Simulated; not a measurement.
**Amorphous Ge₂₈Se₂₈Al₃**

Preparation: random packing, a CHGNet melt and quench, and a DFT relaxation. The hot cell was widened where its pressure passed 15 GPa and brought back towards the set density. It is the lowest in DFT energy of 3 quenches. It is a model cell: composition and starting density were chosen by hand, and all elements were melted together. The geometry includes D3(BJ) dispersion.

These are PBE-D3(BJ), scalar-relativistic without spin-orbit coupling, PAW (unnamed code default set, large-core Se) (plane waves to 420 eV) values and carry that method's errors. Geometry, pressure, stress and energy are those of the PBE run. Its sampling: a 2×2×2 Γ-centred mesh; Fermi-Dirac width 0.05 eV; collinear spin, started from a total moment of 1 μB (the moments died out). The cell holds an odd number of electrons, so without a moment a band at the Fermi energy stays half filled. A missing gap in one such fast-quenched cell at PBE doesn't show the material to be a metal.

```yaml
number_of_atoms_in_the_cell: 59
Density (volume relaxed, with D3(BJ)): 4.87 g/cm³
volume_per_atom: 25.01 Å³
Pressure on a 2×2×2 Γ-centred mesh: 0.10 GPa
Largest force and stress component on that mesh (the relaxation ran on one k-point at (1/4, 1/4, 1/4)): 0.14 eV/Å and 0.1 GPa
Gap on a 2×2×2 Γ-centred mesh (PBE): none (a half-filled band crosses the Fermi energy)
net_moment: 0.00 μB
```

Cut-offs for bonds: Ge-Ge 2.85 Å, Ge-Se 2.86 Å, Ge-Al 2.89 Å, Se-Se 2.76 Å, Se-Al 2.89 Å, Al-Al 2.90 Å.

```
Item                                                     Value
-----------------------  -------------------------------------
Mean coordination of Ge  3.32 (1 with 2, 17 with 3, 10 with 4)
Mean coordination of Se             2.68 (9 with 2, 19 with 3)
Mean coordination of Al                        4.00 (3 with 4)
Mean Ge-Se bond           2.562 Å (spread 0.091 Å, 63 counted)
Mean Ge-Ge bond           2.629 Å (spread 0.084 Å, 15 counted)
```

Its density started from a set value of 4.80 g/cm³. The simulated quench (nominally 60 K/ps over its main leg) is rapid and tends to freeze in more defects than a deposited or slowly cooled glass has. One small periodic cell is one sample of the glass; other quenches scatter about these values. Volume and shape were free in the relaxation. On a 2×2×2 Γ-centred mesh force components of up to 0.14 eV/Å stay, since the relaxation ran on one k-point at (1/4, 1/4, 1/4).
